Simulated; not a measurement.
**A computed series for Cs2AgBiBr6: element substitutions**

Take Cs₂AgBiBr₆ (space group Fm-3m, No. 225) as the base.

```yaml
crystal:
  lattice:
    - [0.00000, 5.59313, 5.59313]
    - [5.59313, 0.00000, 5.59313]
    - [5.59313, 5.59313, 0.00000]
  atoms:
    - { symbol: Cs, position: [0.25000, 0.25000, 0.25000] }
    - { symbol: Cs, position: [0.75000, 0.75000, 0.75000] }
    - { symbol: Ag, position: [0.50000, 0.50000, 0.50000] }
    - { symbol: Bi, position: [0.00000, 0.00000, 0.00000] }
    - { symbol: Br, position: [0.74605, 0.25395, 0.25395] }
    - { symbol: Br, position: [0.25395, 0.74605, 0.74605] }
    - { symbol: Br, position: [0.25395, 0.74605, 0.25395] }
    - { symbol: Br, position: [0.74605, 0.25395, 0.74605] }
    - { symbol: Br, position: [0.25395, 0.25395, 0.74605] }
    - { symbol: Br, position: [0.74605, 0.74605, 0.25395] }
```

Each row replaces one element on all its sites; cell and atoms are relaxed.

Method: plane-wave PAW DFT at the PBEsol level (unnamed code 420 eV), scalar-relativistic without spin-orbit coupling.

| change | lattice parameter a | band gap |
|---|---|---|
| base | 11.186 Å | 1.09 eV |
| Bi → Pb | … | zero |
| Ag → Cd | 11.364 Å | zero |
| Br → F | … | … |

Some entries are withheld; estimate them.


- Bi → Pb, lattice parameter a: 11.122 Å
- Br → F, lattice parameter a: 9.320 Å
- Br → F, band gap: 2.55 eV

With Bi present, leaving out spin-orbit coupling can change the band edges. Stability against distortions was not tested. As relaxed here, Cs2AgPbBr6 and Cs2CdBiBr6 are hypothetical phases, not in the database extracts checked. For Cs2AgBiF6 in this form, whether it has been made was not checked. No Hubbard U is applied, and correlation can decide whether such a compound is a metal. All final runs are without spin polarisation. An odd electron count without spin: Cs2AgPbBr6 and Cs2CdBiBr6.
